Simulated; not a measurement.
A user runs the unnamed code on NaTiSi2O6 (C2/c, 20 atoms in the cell) and asks whether the run is sound. The aim is a self-consistent single point with DFT, r2SCAN, plane waves, default PAW files made with PBE.

The input file:

Unnamed-code input:
```yaml
# NaTi(SiO3)2
crystal:
  lattice:
    - [4.906260, -4.493173, 0.000000]
    - [4.906260, 4.493173, 0.000000]
    - [-1.546879, 0.000000, 5.139715]
  atoms:
    - { symbol: Na, position_ang: [4.519540, -1.781453, 1.284929] }
    - { symbol: Na, position_ang: [3.746101, 1.781453, 3.854786] }
    - { symbol: Ti, position_ang: [4.519540, 3.611073, 1.284929] }
    - { symbol: Ti, position_ang: [3.746101, -3.611073, 3.854786] }
    - { symbol: Si, position_ang: [2.492798, 0.800054, 1.236564] }
    - { symbol: Si, position_ang: [6.546283, 0.800054, 1.333293] }
    - { symbol: Si, position_ang: [5.772843, -0.800054, 3.903151] }
    - { symbol: Si, position_ang: [1.719358, -0.800054, 3.806422] }
    - { symbol: O, position_ang: [0.922529, 0.711719, 0.748394] }
    - { symbol: O, position_ang: [8.116551, 0.711719, 1.821464] }
    - { symbol: O, position_ang: [7.343112, -0.711719, 4.391321] }
    - { symbol: O, position_ang: [0.149090, -0.711719, 3.318251] }
    - { symbol: O, position_ang: [3.070915, 2.271119, 1.559133] }
    - { symbol: O, position_ang: [5.968165, 2.271119, 1.010725] }
    - { symbol: O, position_ang: [5.194726, -2.271119, 3.580582] }
    - { symbol: O, position_ang: [2.297476, -2.271119, 4.128990] }
    - { symbol: O, position_ang: [3.429456, 0.070543, 0.077661] }
    - { symbol: O, position_ang: [5.609624, 0.070543, 2.492196] }
    - { symbol: O, position_ang: [4.836185, -0.070543, 5.062054] }
    - { symbol: O, position_ang: [2.656017, -0.070543, 2.647519] }
basis:
  ecutwfc: 125.0
kpoints:
  mp_grid: { grid: [4, 4, 5] }
hamiltonian:
  xc: r2scan
  pseudopotentials: { kind: paw }
scf:
  occupations: { method: fermi_dirac, width: 0.136 }
output:
  forces: true
  eigenvalues: true
  stress: true
```

The program printed (abridged):

```
WARN basis.ecutwfc = 125 eV is below the records' recommended cutoff, and the density's cutoff is lower with it unless basis.ecutrho_ratio is high enough to …
   [... lines left out ...]
Symmetry: 4 space group operations
Space group: C2/c (ITA 15), of the structure as read, at distance tolerance 6.1e-5 Å
k-points: 27 of 80
PAW frozen core: Na, regenerated for the run's functional
PAW frozen core: Ti, regenerated for the run's functional
PAW frozen core: Si, regenerated for the run's functional
PAW frozen core: O, regenerated for the run's functional
Initial density: superposition of atomic densities (neutral atoms: chi_scale 0, normalization atom), corrected by the library's trained network
Initial wavefunctions: pseudopotential atomic-orbital guess
Eigensolver: davidson
Functional: x = r2scan, c = r2scan; τ floored in thin density (d = 2e-4 eV/Å³)
SCF iter   1: F=—  HF=-16949.461992 eV  |F-HF|=—  |Δ(HF+E_count)|=         —  Δρ=4.42e-1  dr2=2.41e2  dr2_τ=2.21e1  ethr=1.77e-3  ⟨swp⟩=7.1  Hψ=10574  notcnv=0  defer=4
all-band conjugate gradients solve this SCF's bands
preconditioner: auto → LDOS
SCF iter   2: F=—  HF=-16841.854595 eV  |F-HF|=—  |Δ(HF+E_count)|=    1.08e2  Δρ=1.26e-1  dr2=3.01e1  dr2_τ=5.07e0  ethr=1.77e-3  ⟨swp⟩=5.1  Hψ=7026  notcnv=0  defer=40
   [... lines left out ...]
SCF iter   8: F=—  HF=-16828.959235 eV  |F-HF|=—  |Δ(HF+E_count)|=   3.10e-5  Δρ=3.82e-5  dr2=3.29e-6  dr2_τ=2.74e-7  ethr=8.20e-8  ⟨swp⟩=2.0  Hψ=3543  notcnv=0  defer=73
SCF iter   9: F=—  HF=-16828.959234 eV  |F-HF|=—  |Δ(HF+E_count)|=   4.67e-7  Δρ=8.59e-6  dr2=1.27e-7  dr2_τ=9.10e-9  ethr=2.53e-9  ⟨swp⟩=2.0  Hψ=3272  notcnv=0  defer=73
SCF iter  10: F=-16828.959234 eV  HF=-16828.959234 eV  |F-HF|=1.67e-10  |Δ(HF+E_count)|=   1.41e-8  Δρ=1.47e-6  dr2=4.55e-9  dr2_τ=3.71e-10  ethr=7.69e-11  ⟨swp⟩=12.4  Hψ=8905  notcnv=0
SCF 1 converged in 10 iterations: F = -16828.959234 eV  dr2 = 4.55e-9
Free energy (F): -16828.959234 eV
Internal energy: -16828.556217 eV  (E = F + TS)
E sigma→0 (E₀):  -16828.757725 eV
Entropy (-TS):   -0.403018 eV (-20.151 meV/atom)
Fermi energy:    10.762799 eV
--- Forces (eV/Å), atoms counted from 1 ---
  atom   1  Na     0.00000000     0.19821390    -0.00000000
  atom   2  Na    -0.00000000    -0.19821390     0.00000000
  atom   3  Ti    -0.00000000    -3.73178153     0.00000000
  atom   4  Ti     0.00000000     3.73178153    -0.00000000
  atom   5  Si    -0.75575758    -0.32876576    -0.16564740
  atom   6  Si     0.75575758    -0.32876576     0.16564740
  atom   7  Si     0.75575758     0.32876576     0.16564740
   [... lines left out ...]
  atom  20  O      0.66727229    -0.60264361    -0.12047501
--- Stress (GPa, compression-positive) ---
        5.619792       0.000000       3.489522
        0.000000       9.965787      -0.000000
        3.489543      -0.000000      10.428251
  P = ⅓ Tr σ = 8.6713 GPa (86.713 kbar)
  The stress holds the Pulay correction. Without it, at fixed plane waves, as pw.x and ABINIT print it: P = -750.8143 GPa
```

Problem. Is anything amiss in this input, and did it matter?

Solution. The run is not sound. The fault is a basis or grid far too coarse for these potentials. The error of an incomplete plane-wave basis or grid does not cancel at such settings. To fix it, restore the cutoff that the potentials need and check convergence. The run converged in 10 iterations without an error; against the sound input the free energy goes up by 28.2 eV/atom, the pressure goes from -6.08 to 8.67 GPa and the largest force goes from 0.542 to 3.818 eV/Å. At a fixed set of plane waves, without the program's Pulay estimate, the pressure is -750.81 GPa against -6.15 GPa.

The sound input it was made from differs as follows (other fixes are possible):
```diff
-basis:
-  ecutwfc: 125.0
```

With that input, the run converged in 9 iterations: free energy E − TS (on the zero of these files) -17392.4213 eV; Fermi level (on the code's own zero) 9.45 eV; pressure -6.08 GPa; largest force (vector length) 0.542 eV/Å (DFT, r2SCAN, plane waves, default PAW files made with PBE).

On the sound input: the starting cell comes from a database of published, mostly measured structures (it also holds non-ambient and calculated ones), without a prior relaxation at this level. Its lattice was rescaled by a random factor within 2.5 % of one. Spin polarisation is off, so a magnetic state, if there is one, cannot be reached. With a pressure of about -6 GPa the cell is away from its equilibrium volume at this level. The unnamed code's pressure includes its estimate of the finite-basis (Pulay) stress.
